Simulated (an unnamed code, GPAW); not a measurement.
A GPAW input for a self-consistent single point of SrAlSi (P-6m2, 3 atoms in the cell) (DFT PBEsol, plane waves, GPAW PAW datasets PBEsol (made by gpaw-setup)):

```python
from ase import Atoms
from ase.units import GPa
from gpaw import GPAW, PW

atoms = Atoms(['Sr', 'Al', 'Si'],
              cell=[[4.164784, 0.000000, 0.000000],
                    [-2.082392, 3.606809, 0.000000],
                    [0.000000, 0.000000, 4.683910]],
              positions=[[0.000000, 0.000000, 0.000000],
                         [2.082394, 1.202268, 2.341955],
                         [-0.000002, 2.404541, 2.341955]],
              pbc=True)

calc = GPAW(mode=PW(600),
            xc='PBEsol',
            kpts={'size': (6, 6, 5), 'gamma': True},
            occupations={'name': 'methfessel-paxton', 'width': 0.1, 'order': 0},
            nbands=-9,
            convergence={'density': 1e-05},
            symmetry={'symmorphic': False, 'tolerance': 0.0005},
            maxiter=100)

atoms.calc = calc

energy = atoms.get_potential_energy()
print('Energy (eV):', round(energy, 6))
forces = atoms.get_forces()
print('Forces (eV/Ang):')
print(forces.round(5))
stress = atoms.get_stress()
print('Stress (GPa, Voigt):', (stress / GPa).round(4))
```

Question: Give the unnamed-code input for the same structure, mesh, smearing and functional.

Answer: This is the input that was run; spellings and numerical settings could be chosen otherwise.

Unnamed-code input:
```yaml
crystal:
  lattice:
    - [4.164784, 0.000000, 0.000000]
    - [-2.082392, 3.606809, 0.000000]
    - [0.000000, 0.000000, 4.683910]
  atoms:
    - { symbol: Sr, position_ang: [0.000000, 0.000000, 0.000000] }
    - { symbol: Al, position_ang: [2.082394, 1.202268, 2.341955] }
    - { symbol: Si, position_ang: [-0.000002, 2.404541, 2.341955] }
kpoints:
  mp_grid: { grid: [6, 6, 5] }
hamiltonian:
  xc: pbesol
  pseudopotentials: { paw: { folder: ./paw }, kind: paw }
scf:
  occupations: { method: gaussian, width: 0.0073 Ry }
output:
  forces: true
  eigenvalues: true
  stress: true
```

Basis, cutoffs, solver keys and any potentials are the target program's own. This input uses DFT, PBEsol, plane waves, PAW files made with PBE. The width in Ry is rounded to four decimals. Both were run: pressure 2.65 GPa in GPAW and 2.34 in the unnamed code. The unnamed code's pressure is the one without its finite-basis correction.

On GPAW: the starting cell comes from a database of computed structures (which also holds hypothetical and non-ambient phases and stackings), without a prior relaxation at this level. For this run, on top of that: lattice scaled by 0.98.

On the unnamed code: the starting cell comes from a database of computed structures (which also holds hypothetical and non-ambient phases and stackings), without a prior relaxation at this level. For this run, on top of that: lattice scaled by 0.98.
